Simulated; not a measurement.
Levels about the gap of amorphous Si24O51Sb2 (77 atoms in a cell of 1174 Å³, 2.45 g/cm³; zone centre alone, so wide bands show as single levels with stretches between that a denser mesh fills), at the geometry that PBE relaxed, where it gives 0.8 GPa on a denser mesh. The participation number counts the atoms over which a state spreads; weights are charges in smoothed Voronoi cells. The levels come from a single point, so bond lengths are those of that geometry. Method of the levels: r2SCAN, scalar-relativistic without spin-orbit coupling. Sampling: the zone centre alone; Fermi-Dirac width 0.01 eV; collinear spin, started from moments on atoms (the moments died out). The levels at both edges of the gap are localised (band-tail or defect states), so their distance is no gap between spread-out bands.

It comes from a melt-quench run on a machine-learned potential (CHGNet), relaxed afterwards by DFT. O atoms were pushed apart under 1.9 Å during the dynamics, to hinder bonds among them. The hot cell started wider than the set density and was brought back towards it in steps. It is the lowest in DFT energy of 2 quenches. It is a model cell: composition and starting density were chosen by hand, and all elements were melted together. No dispersion term was used. Its density started from a set value of 2.45 and ended at 2.45 g/cm³. The quench (nominally 480 K/ps over its main leg) was far faster than any real one, so the model tends to hold more defects than a real film. A cell of this size samples the disorder only roughly. The volume was held where the preparation left it, at a PBE pressure of 0.8 GPa. Stress components on the final sampling reach 2.0 GPa.

```csv
"E - E(highest filled), eV",filling,spin,participation number,largest on,weight O,weight Sb,weight Si
-1.46,filled,up,5.0,"O, 1 neighbours",0.95,0.01,0.04
-1.37,filled,dn,6.6,"O, 1 neighbours",0.95,0.01,0.04
-1.37,filled,up,6.6,"O, 1 neighbours",0.95,0.01,0.04
-1.12,filled,up,7.4,"Sb, 3 neighbours",0.69,0.27,0.04
-1.12,filled,dn,7.4,"Sb, 3 neighbours",0.69,0.27,0.04
0.00,filled,up,5.9,"Sb, 3 neighbours",0.65,0.30,0.05
0.00,filled,dn,5.9,"Sb, 3 neighbours",0.65,0.30,0.05
3.97,empty,up,8.0,"Si, 3 neighbours",0.51,0.23,0.27
3.97,empty,dn,8.0,"Si, 3 neighbours",0.51,0.23,0.27
4.61,empty,dn,9.2,"Sb, 3 neighbours",0.56,0.31,0.13
4.61,empty,up,9.2,"Sb, 3 neighbours",0.56,0.31,0.13
4.76,empty,dn,16.7,"Sb, 3 neighbours",0.55,0.27,0.18
4.76,empty,up,16.7,"Sb, 3 neighbours",0.55,0.27,0.18
4.88,empty,up,17.4,"Sb, 3 neighbours",0.56,0.28,0.16
```

Most localised among these is the filled level at -1.46 eV, on a O atom, which has 1 neighbours (Si 1.54 Å).
